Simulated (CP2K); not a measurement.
How far to go with the k-point mesh: CsGeI3 (Cm, 5 atoms in the cell)

```yaml
crystal:
  lattice:
    - [6.08413, 0.00000, 0.00000]
    - [0.18321, 6.08137, 0.00000]
    - [-0.23342, -0.22649, 6.13785]
  atoms:
    - { symbol: Cs, position: [0.91129, 0.91129, 0.59476] }
    - { symbol: Ge, position: [0.37265, 0.37265, 0.13414] }
    - { symbol: I, position: [0.41162, 0.41162, 0.58077] }
    - { symbol: I, position: [0.91993, 0.40881, 0.09324] }
    - { symbol: I, position: [0.40881, 0.91993, 0.09324] }
```

Level of theory: LDA (Pade form), GPW, DZVP-MOLOPT-SR-GTH basis, GTH-PADE potentials (GTH_POTENTIALS) in CP2K.

Base settings: CUTOFF = 500 Ry; REL_CUTOFF = 50 Ry; KPOINTS/SCHEME = MACDONALD 2 2 2 0.25 0.25 0.25; XC_FUNCTIONAL = PADE; Cs/BASIS_SET = DZVP-MOLOPT-SR-GTH-q9; Cs/POTENTIAL = GTH-PADE-q9; Ge/BASIS_SET = DZVP-MOLOPT-SR-GTH-q4; Ge/POTENTIAL = GTH-PADE-q4; I/BASIS_SET = DZVP-MOLOPT-SR-GTH-q7; I/POTENTIAL = GTH-PADE-q7.

The second cell is the first with its lattice scaled by 0.98.

Only quantities that move along the ladder and can be compared are tabulated.

The starting cell comes from a database of computed structures (which also holds hypothetical and non-ambient phases and stackings), without a prior relaxation at this level. Its lattice was rescaled by up to half a per cent. One atom was moved a little off its site on purpose. Spin-orbit coupling is off. Values carry the incompleteness of an atom-centred basis.

```tsv
KPOINTS/SCHEME	free energy less the last step's (meV/atom)	energy of the compressed cell less the first (meV/atom)	pressure (GPa)	largest difference of a force vector from the last step's (eV/Å)	gap on the mesh (eV)
default	-282.98	-5.81	-1.01	1.995	3.925
MACDONALD 2 2 2 0.25 0.25 0.25	120.07	2.10	-0.45	0.814	0.955
MONKHORST-PACK 3 3 3	-20.33	-23.05	-1.81	0.174	2.788
MACDONALD 4 4 4 0.125 0.125 0.125	6.06	-16.91	-1.48	0.073	1.010
MONKHORST-PACK 5 5 5	-1.67	-19.44	-1.61	0.025	1.806
MACDONALD 6 6 6 0.08333333333 0.08333333333 0.08333333333	0.61	-18.49	-1.57	0.011	1.015
MONKHORST-PACK 7 7 7	-0.19	-18.90	-1.59	0.004	1.434
MACDONALD 8 8 8 0.0625 0.0625 0.0625	0.08	-18.73	-1.58	0.002	1.015
MONKHORST-PACK 9 9 9	-0.02	-18.81	-1.58	0.001	1.267
MACDONALD 10 10 10 0.05 0.05 0.05	0.02	-18.77	-1.58	0.001	1.015
MONKHORST-PACK 11 11 11	0.00	-18.79	-1.58	0.000	1.181
```

Coarsest KPOINTS/SCHEME that holds the forces within 0.02 eV/Å of the last step, with all finer ones: MACDONALD 6 6 6 0.08333333333 0.08333333333 0.08333333333; the step before is off by 0.025 eV/Å.

Coarsest KPOINTS/SCHEME that holds the energy of the compressed cell less the first within 0.5 meV/atom of the last step, with all finer ones: MACDONALD 6 6 6 0.08333333333 0.08333333333 0.08333333333; the step before is off by 0.64 meV/atom.

The energy difference between the two cells stays within 1 meV/atom of the last step's from MONKHORST-PACK 5 5 5 on, the total only from MACDONALD 6 6 6 0.08333333333 0.08333333333 0.08333333333 on: much of the error is common to both cells and cancels.

The gap on the mesh jumps up and down from mesh to mesh; it is no smooth measure of convergence.
